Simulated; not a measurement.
Input and output of a self-consistent single point for Al3Sc (P4mm, 4 atoms in the cell) (unnamed code).

Level of theory: PBE (plane waves, PAW; the unnamed code).

```yaml
crystal:
  lattice:
    - [4.08770, 0.00000, 0.00000]
    - [0.00000, 4.08770, 0.00000]
    - [0.00000, 0.00000, 4.08770]
  atoms:
    - { symbol: Sc, position: [0.00000, 0.00000, 0.01223] }
    - { symbol: Al, position: [0.00000, 0.50000, 0.50000] }
    - { symbol: Al, position: [0.50000, 0.00000, 0.50000] }
    - { symbol: Al, position: [0.50000, 0.50000, 0.00000] }
```

Reference input (self-consistent single point, DFT, PBE, plane waves, default PAW files): basis.ecutwfc = 420 eV; kpoints.mp_grid.grid = 8 8 8; hamiltonian.xc = pbe; hamiltonian.pseudopotentials = {kind: paw} (the program's default PAW files); scf.occupations.method = fermi_dirac; scf.occupations.width = 0.1 eV. This run's input differs from it in these lines:

Unnamed-code input:
```diff
@@ -15,3 +15,3 @@
   mp_grid:
-    grid: [8, 8, 8]
+    grid: [19, 19, 19]
 hamiltonian:
@@ -23,3 +23,3 @@
     method: fermi_dirac
-    width: 0.1
+    width: 0.05
 output:
```

The program printed (abridged):

```
SCF iter   1: F=—  HF=-3750.126899 eV  |F-HF|=—  |Δ(HF+E_count)|=         —  Δρ=2.55e-3  dr2=1.30e-2  ethr=1.77e-3  ⟨swp⟩=5.8  Hψ=46718  notcnv=0
all-band conjugate gradients solve this SCF's bands
preconditioner: auto → Kerker (q_TF=auto, 2.223 Å⁻¹)
SCF iter   2: F=—  HF=-3750.124488 eV  |F-HF|=—  |Δ(HF+E_count)|=   2.41e-3  Δρ=1.33e-3  dr2=2.71e-3  ethr=6.48e-5  ⟨swp⟩=2.0  Hψ=12953  notcnv=0
SCF iter   3: F=—  HF=-3750.123849 eV  |F-HF|=—  |Δ(HF+E_count)|=   6.38e-4  Δρ=5.04e-4  dr2=4.33e-4  ethr=1.36e-5  ⟨swp⟩=2.2  Hψ=10907  notcnv=0
SCF iter   4: F=—  HF=-3750.123735 eV  |F-HF|=—  |Δ(HF+E_count)|=   1.14e-4  Δρ=9.20e-5  dr2=6.45e-6  ethr=2.17e-6  ⟨swp⟩=2.0  Hψ=10756  notcnv=0
SCF iter   5: F=—  HF=-3750.123784 eV  |F-HF|=—  |Δ(HF+E_count)|=   4.87e-5  Δρ=1.81e-5  dr2=1.41e-7  ethr=3.23e-8  ⟨swp⟩=2.1  Hψ=10439  notcnv=0
SCF iter   6: F=-3750.123784 eV  HF=-3750.123784 eV  |F-HF|=4.23e-10  |Δ(HF+E_count)|=   3.56e-8  Δρ=2.83e-6  dr2=3.43e-9  ethr=5.00e-10  ⟨swp⟩=4.5  Hψ=30141  notcnv=0
SCF 1 converged in 6 iterations: F = -3750.123784 eV  dr2 = 3.43e-9
Free energy (F): -3750.123784 eV
Internal energy: -3750.112910 eV  (E = F + TS)
E sigma→0 (E₀):  -3750.118347 eV
Entropy (-TS):   -0.010874 eV (-2.718 meV/atom)
Fermi energy:    9.246461 eV
--- Forces (eV/Å), atoms counted from 1 ---
  atom   1  Sc    -0.00000000     0.00000000    -0.48636238
  atom   2  Al     0.00000000     0.00000000     0.22003112
  atom   3  Al     0.00000000     0.00000000     0.22003112
  atom   4  Al     0.00000000     0.00000000     0.04629998
--- Stress (GPa, compression-positive) ---
        1.231821       0.000000      -0.000000
        0.000000       1.231821       0.000000
       -0.000000       0.000000       1.244410
  P = ⅓ Tr σ = 1.2360 GPa (12.360 kbar)
  The stress holds the Pulay correction. Without it, at fixed plane waves, as pw.x and ABINIT print it: P = 1.1765 GPa
```

The run converged in 6 iterations. Against the reference run the free energy rises by 4.3 meV/atom, the pressure moves little (1.32 to 1.24 GPa) and the largest force hardly changes (0.485 to 0.486 eV/Å).

The starting cell has typed, rounded lattice constants, without a prior relaxation at this level. Its lattice was rescaled by up to half a per cent. One atom was moved a little off its site on purpose. The unnamed code's pressure includes its estimate of the finite-basis (Pulay) stress.

Cost on one core of a shared machine: roughly 50 s.
